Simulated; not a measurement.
Structure of molten Si$_{72}$O$_{150}$H$_{12}$ (periodic cell): The frame is taken from the liquid, at a set temperature of 3200 K (mean kinetic temperature of the stretch 3246 K), run with the CHGNet potential and a short-range wall. O atoms were pushed apart under 1.9 Å during the dynamics, to hinder bonds among them. The volume is set by the preparation, not predicted. It is a model cell: composition and starting density were chosen by hand, and all elements were melted together. Levels lie close to the Fermi energy in this frame, and no moments were tried. The stretch lasted under a few ps.

```
CELL_PARAMETERS angstrom
     15.06149     0.00000     0.00000
      0.00000    15.06149     0.00000
      0.00000     0.00000    15.06149
ATOMIC_POSITIONS crystal
  Si 0.73012 0.05212 0.34651
  Si 0.46963 0.82060 0.67423
  Si 0.65227 0.55375 0.46202
  Si 0.05431 0.55372 0.29892
  Si 0.08148 0.55814 0.53082
  Si 0.49280 0.33800 0.70954
  Si 0.09061 0.12501 0.61161
  Si 0.09492 0.28109 0.87601
  Si 0.82077 0.26249 0.19995
  Si 0.55757 0.56554 0.29294
  Si 0.60618 0.04895 0.65817
  Si 0.79874 0.23210 0.45220
  Si 0.55192 0.63385 0.93215
  Si 0.81337 0.15331 0.94156
  Si 0.80338 0.70835 0.79738
  Si 0.44661 0.25518 0.39094
  Si 0.68372 0.37877 0.75004
  Si 0.26786 0.17376 0.65686
  Si 0.09895 0.11985 0.40457
  Si 0.01220 0.81830 0.38611
  Si 0.24054 0.66430 0.26553
  Si 0.03140 0.82569 0.00778
  Si 0.24781 0.63930 0.06974
  Si 0.09418 0.07712 0.15633
  Si 0.19736 0.33508 0.74602
  Si 0.49368 0.75984 0.30538
  Si 0.91831 0.23969 0.60299
  Si 0.81462 0.96963 0.16495
  Si 0.70367 0.72565 0.94662
  Si 0.95182 0.51713 0.15225
  Si 0.52420 0.04312 0.88139
  Si 0.63939 0.87781 0.39395
  Si 0.81416 0.49432 0.77775
  Si 0.94786 0.00902 0.03168
  Si 0.97215 0.46753 0.93079
  Si 0.22415 0.81898 0.36556
  Si 0.28651 0.01526 0.10687
  Si 0.61386 0.77694 0.05582
  Si 0.46998 0.46066 0.45728
  Si 0.90620 0.85532 0.70156
  Si 0.55110 0.16708 0.26703
  Si 0.96514 0.73098 0.54357
  Si 0.32098 0.19841 0.13190
  Si 0.05277 0.39028 0.61590
  Si 0.93872 0.18322 0.80122
  Si 0.13797 0.47612 0.14105
  Si 0.43639 0.83698 0.13387
  Si 0.63758 0.85323 0.59530
  Si 0.62721 0.41354 0.17280
  Si 0.42389 0.62345 0.75339
  Si 0.33538 0.46906 0.77968
  Si 0.78254 0.77223 0.16004
  Si 0.29390 0.60469 0.44346
  Si 0.00840 0.00649 0.75797
  Si 0.81868 0.42359 0.07605
  Si 0.96518 0.69565 0.23151
  Si 0.32239 0.96506 0.91912
  Si 0.67062 0.15687 0.77641
  Si 0.73491 0.37116 0.35368
  Si 0.38795 0.78686 0.47586
  Si 0.31944 0.13827 0.83323
  Si 0.70413 0.12785 0.11504
  Si 0.34574 0.14142 0.29749
  Si 0.38712 0.48459 0.98427
  Si 0.46976 0.15852 0.57267
  Si 0.09905 0.96895 0.31117
  Si 0.43778 0.34125 0.08697
  Si 0.98313 0.21571 0.31852
  Si 0.21964 0.78586 0.94093
  Si 0.90192 0.67882 0.99295
  Si 0.13713 0.26426 0.07914
  Si 0.45922 0.22898 0.89888
  O  0.45151 0.35339 0.45465
  O  0.28429 0.59259 0.34123
  O  0.83471 0.51269 0.13217
  O  0.01277 0.78298 0.27225
  O  0.85436 0.94866 0.69558
  O  0.67989 0.82859 0.98942
  O  0.12837 0.36027 0.13353
  O  0.31839 0.57681 0.01652
  O  0.43980 0.98442 0.92093
  O  0.04200 0.02961 0.66145
  O  0.74730 0.18131 0.18703
  O  0.57479 0.79414 0.65461
  O  0.66789 0.60390 0.93576
  O  0.04839 0.01983 0.22256
  O  0.12477 0.35668 0.54605
  O  0.59791 0.16195 0.13842
  O  0.18265 0.10846 0.68753
  O  0.48653 0.54422 0.72355
  O  0.06670 0.50410 0.61996
  O  0.35344 0.21107 0.89501
  O  0.53253 0.07959 0.59371
  O  0.33166 0.57689 0.75343
  O  0.19351 0.56288 0.49337
  O  0.16167 0.06573 0.34918
  O  0.24106 0.72539 0.85831
  O  0.56481 0.50942 0.18484
  O  0.45245 0.92412 0.71035
  O  0.20492 0.53756 0.11269
  O  0.73577 0.12355 0.86958
  O  0.37535 0.93761 0.15182
  O  0.82331 0.75018 0.05755
  O  0.59625 0.06979 0.77682
  O  0.67895 0.26523 0.79230
  O  0.08051 0.05226 0.83483
  O  0.32452 0.68945 0.48735
  O  0.79021 0.02427 0.25322
  O  0.29480 0.85819 0.44950
  O  0.40443 0.43303 0.07348
  O  0.02402 0.48114 0.08253
  O  0.40390 0.39399 0.70748
  O  0.04410 0.04182 0.05017
  O  0.23330 0.73395 0.04119
  O  0.45165 0.28468 0.99110
  O  0.56534 0.68635 0.01787
  O  0.92627 0.98410 0.13464
  O  0.70193 0.28556 0.41728
  O  0.87426 0.45259 0.97994
  O  0.47504 0.55936 0.98845
  O  0.97365 0.62825 0.31860
  O  0.72929 0.81534 0.40789
  O  0.45061 0.13217 0.25588
  O  0.46130 0.80594 0.39633
  O  0.36264 0.45650 0.87767
  O  0.92218 0.21267 0.23573
  O  0.71489 0.46714 0.83031
  O  0.79981 0.60599 0.74297
  O  0.40067 0.80234 0.58393
  O  0.98409 0.57433 0.94547
  O  0.63789 0.95446 0.64476
  O  0.36802 0.52341 0.48786
  O  0.42718 0.06882 0.77934
  O  0.82740 0.19454 0.55885
  O  0.97760 0.90284 0.77472
  O  0.23722 0.96779 0.01296
  O  0.78007 0.86935 0.17972
  O  0.80487 0.32705 0.27644
  O  0.28863 0.64617 0.17482
  O  0.77238 0.11021 0.42356
  O  0.22394 0.45261 0.78145
  O  0.62890 0.12205 0.30780
  O  0.82936 0.66249 0.91136
  O  0.23583 0.27055 0.65316
  O  0.13861 0.07706 0.53014
  O  0.98362 0.74896 0.96182
  O  0.90128 0.22304 0.71332
  O  0.71431 0.43544 0.10936
  O  0.33202 0.24778 0.37927
  O  0.49412 0.64809 0.26761
  O  0.13439 0.64494 0.28674
  O  0.85642 0.70993 0.21153
  O  0.19095 0.03109 0.15357
  O  0.03519 0.51153 0.43481
  O  0.96415 0.81006 0.62333
  O  0.97819 0.63193 0.14452
  O  0.16933 0.88954 0.28612
  O  0.23316 0.20628 0.07166
  O  0.91021 0.06649 0.77875
  O  0.10996 0.83585 0.93698
  O  0.12547 0.78320 0.42113
  O  0.66870 0.74756 0.15761
  O  0.06428 0.24929 0.38404
  O  0.28078 0.86325 0.89844
  O  0.71836 0.45063 0.42541
  O  0.12627 0.48914 0.25003
  O  0.42605 0.78895 0.22837
  O  0.49376 0.17392 0.46224
  O  0.04587 0.21361 0.80320
  O  0.56679 0.49954 0.51429
  O  0.31743 0.18755 0.74965
  O  0.90179 0.28144 0.40723
  O  0.59853 0.98788 0.95872
  O  0.35578 0.11421 0.59279
  O  0.68886 0.64536 0.52312
  O  0.37397 0.77437 0.06451
  O  0.28314 0.75849 0.30412
  O  0.84363 0.32230 0.10379
  O  0.49784 0.49966 0.35789
  O  0.65339 0.39792 0.27826
  O  0.90269 0.08662 0.96263
  O  0.96821 0.90944 0.96733
  O  0.91003 0.48498 0.83015
  O  0.09924 0.24286 0.98182
  O  0.88914 0.65848 0.54805
  O  0.02813 0.19847 0.57877
  O  0.19674 0.27784 0.83265
  O  0.08802 0.18673 0.16362
  O  0.03628 0.36395 0.92291
  O  0.28274 0.04547 0.86129
  O  0.73292 0.02047 0.10937
  O  0.89266 0.23264 0.89960
  O  0.35686 0.10652 0.09626
  O  0.09150 0.37244 0.71520
  O  0.59474 0.86081 0.49370
  O  0.63307 0.60574 0.35336
  O  0.73835 0.15663 0.01218
  O  0.98785 0.10988 0.35879
  O  0.52597 0.27029 0.32358
  O  0.01455 0.91563 0.36977
  O  0.43606 0.73961 0.73795
  O  0.94058 0.35123 0.59549
  O  0.54117 0.83995 0.09934
  O  0.50904 0.28437 0.82601
  O  0.93146 0.78365 0.45166
  O  0.04969 0.66002 0.51506
  O  0.57979 0.83112 0.31150
  O  0.76501 0.40094 0.68909
  O  0.35498 0.28474 0.15528
  O  0.58972 0.41193 0.69856
  O  0.68210 0.14264 0.67463
  O  0.88065 0.73699 0.73512
  O  0.27396 0.16146 0.22394
  O  0.47379 0.23937 0.66542
  O  0.96457 0.49245 0.25733
  O  0.07293 0.81695 0.11076
  O  0.72318 0.78709 0.84284
  O  0.54369 0.15108 0.89500
  O  0.46627 0.64769 0.87270
  O  0.67887 0.98260 0.39660
  O  0.74840 0.83792 0.56856
  O  0.53144 0.32971 0.13649
  H  0.06176 0.01735 0.89870
  H  0.52636 0.51035 0.68848
  H  0.86441 0.61848 0.59451
  H  0.74593 0.65997 0.54384
  H  0.76068 0.79011 0.54462
  H  0.96385 0.51286 0.43384
  H  0.11831 0.31816 0.49246
  H  0.71745 0.77508 0.35210
  H  0.81686 0.95088 0.75982
  H  0.26804 0.75307 0.80729
  H  0.65384 0.03393 0.96869
  H  0.43173 0.00629 0.73582
```

These are PBE, scalar-relativistic without spin-orbit coupling (plane waves to 420 eV, PAW) values and carry that method's errors. Sampling: the zone centre alone; Fermi-Dirac width 0.1 eV; no spin polarisation. One k-point is coarse where levels lie close to the Fermi energy, as here: forces can move by some tenths of an eV/Å on a denser mesh.

Problem. What static pressure (without the ions' kinetic part) does the frame have on this sampling and cutoff?

Solution. -3.85 GPa

Problem. Which atoms bear the largest forces, and how large is the r.m.s. force component?

Solution. O221 (13.21 eV/Å along [-0.34, 0.74, 0.58]), Si46 (12.13 eV/Å along [-0.70, -0.66, 0.27]), O209 (11.57 eV/Å along [0.57, 0.82, -0.01]), H227 (11.55 eV/Å along [0.22, -0.85, -0.48]), Si64 (9.69 eV/Å along [0.11, 0.98, -0.19]), Si43 (9.40 eV/Å along [-0.60, -0.77, -0.22]), Si67 (8.96 eV/Å along [0.31, -0.94, 0.14]), Si23 (8.94 eV/Å along [0.55, -0.73, 0.41]). The r.m.s. component is 2.68 eV/Å.
